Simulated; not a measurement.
A periodic model of amorphous Si$_{24}$O$_{51}$Y$_{2}$:

```xyz
77
Lattice="10.3550 -0.1674 -0.0039 -0.1674 10.6175 -0.0808 -0.0039 -0.0808 10.2641" Properties=species:S:1:pos:R:3 pbc="T T T"
Si     5.8337     3.3646     4.9602
Si     9.4713     7.7465     3.7215
Si     3.8160     5.5586     4.0346
Si     5.8122     9.3244     7.2315
Si     8.3141     1.9706     3.6978
Si    -0.0530     6.4985     1.1313
Si     3.7629     7.1540     6.4234
Si     6.0113     9.4050     1.6812
Si     3.2707     2.4155     9.2435
Si     7.4651     4.5050     7.3053
Si     0.6653     2.4009     5.1403
Si     7.8169     9.8893     9.6574
Si     9.5922     6.5475     6.5994
Si     7.1775     9.7705     4.3299
Si     4.6337     6.6379     1.2357
Si     3.6676     0.2500     1.0265
Si     2.1609     2.2410     2.4782
Si     8.2673     2.2228     0.5270
Si     5.8931     4.1081     9.9904
Si    10.1810     8.1059     9.0395
Si     2.2862     8.1410     0.3687
Si     4.2159     1.1263     6.5990
Si     0.8935     3.4127     0.7509
Si     1.8532     5.1307     6.1547
O      3.1973     0.9473     9.9410
O      6.5510     4.4134     5.9668
O      8.5436     3.3031     7.4319
O      9.7007     2.6687    10.1480
O      9.3949     9.4966     9.3982
O      4.6498     4.1529     4.1549
O      1.4415     8.4402     9.2660
O      9.4276     6.7336     5.0205
O      5.1113     0.0750     7.5078
O      8.2619     5.9375     7.2758
O      6.9771     2.8606     3.9114
O      3.1798     0.3254     5.6993
O      9.3959     6.7569     2.4050
O      8.4463     1.7763     2.0779
O      1.7404     3.1267     9.4699
O      3.4106     2.1463     7.6515
O      7.9180     0.9061     9.7585
O      0.5417     5.7813     6.8628
O      3.6234     7.2456     0.0824
O      2.2511     5.3122     4.5718
O      4.9236     7.9403     7.2947
O      9.6679     6.8454     9.9585
O      1.8373     2.1634     4.0678
O      5.6050     5.5018     0.6241
O      8.2199     0.5346     4.4695
O      2.6149     9.5263     1.1399
O      1.2581     3.5457     6.2361
O      3.4298     1.2293     2.3022
O      7.4304     9.4132     0.8693
O      9.6546     2.6944     4.3471
O      8.0446     8.5351     3.7638
O      1.3600     7.2620     1.3497
O      5.5336     7.8705     1.7676
O      6.8991     9.2786     8.4625
O      3.1693     5.6548     7.0087
O      4.4980     3.2728     9.8406
O      0.8246     1.9007     1.5631
O      6.6070     9.4156     5.8055
O      5.2408     2.0755     5.7477
O      5.0503    10.4090     0.8159
O      7.0613     3.3053     0.4512
O      6.0256    10.0093     3.1943
O      0.1763     4.9020     1.0021
O      4.4664     6.7186     4.9905
O      6.4143     4.5708     8.5401
O      0.3396     8.9391     3.8966
O      3.8020     6.0576     2.5009
O      2.4624     8.0631     6.2273
O      0.3728     1.2005     6.2261
O      9.9337     7.9628     7.4040
O      2.3176     3.6996     1.7394
Y     10.2900     2.4007     7.9905
Y      1.3198     9.7041     5.6230
```

These are PBE, scalar-relativistic without spin-orbit coupling (plane waves to 420 eV, PAW) values and carry that method's errors.

The cell was made by melting and quenching with the CHGNet potential and then relaxed with DFT. O atoms were pushed apart under 1.9 Å during the dynamics, to hinder bonds among them. The hot cell started wider than the set density and was brought back towards it in steps. It is the lowest in DFT energy of 2 quenches. It is a model cell: composition and starting density were chosen by hand, and all elements were melted together. No dispersion term was used. Its density started from a set value of 2.38 and ended at 2.45 g/cm³. The simulated quench (nominally 400 K/ps over its main leg) is rapid and tends to freeze in more defects than a deposited or slowly cooled glass has. Values belong to this one cell and scatter from quench to quench. Volume and shape were free in the relaxation.

Neighbours within Si-Si 2.60 Å, Si-O 1.96 Å, Si-Y 3.09 Å, O-O 1.58 Å, O-Y 2.82 Å, Y-Y 3.74 Å count as bonded. Two cations that share two anions don't count as bonded, nor two that share one unless they lie closer than Si-Si 2.38 Å, Si-Y 3.01 Å, Y-Y 3.64 Å.

Q: Give the coordination numbers, mean bond lengths and angles.

A: 
The mean coordination of Si by anions is 4.04 (23 with 4, 1 with 5) and the mean coordination of O is 2.08 (47 with 2, 4 with 3). The mean coordination of Y by anions is 4.50 (1 with 4, 1 with 5), the mean Si-O bond is 1.641 Å (spread 0.036 Å, 97 counted) and the mean O-Y bond is 2.238 Å (spread 0.146 Å, 9 counted). The bond angle at Si comes out as mean 109.3°, spread 8.2°. The bond angle at O is mean 135.0°, spread 18.0° and the bond angle at Y is mean 106.6°, spread 26.9°.

Q: Which atoms depart from the most common coordination of their element?

A: Si23 has 5 (O67 1.67 Å, O61 1.72 Å, O75 1.76 Å, O39 1.78 Å, O28 1.84 Å); O28 has 3 (Si18 1.66 Å, Si23 1.84 Å, Y76 2.25 Å); O39 has 3 (Si9 1.70 Å, Si23 1.78 Å, Y76 2.40 Å); O51 has 3 (Si11 1.69 Å, Si24 1.69 Å, Y76 2.41 Å); O73 has 3 (Si11 1.64 Å, Y76 2.28 Å, Y77 2.45 Å). Y has no most common coordination here: Y76 has 5 and Y77 has 4 (O72 2.09 Å, O36 2.10 Å, O70 2.13 Å, O73 2.45 Å).

Q: List the pairs of like atoms that count as bonded by the rules above.

A: There are none by these rules.
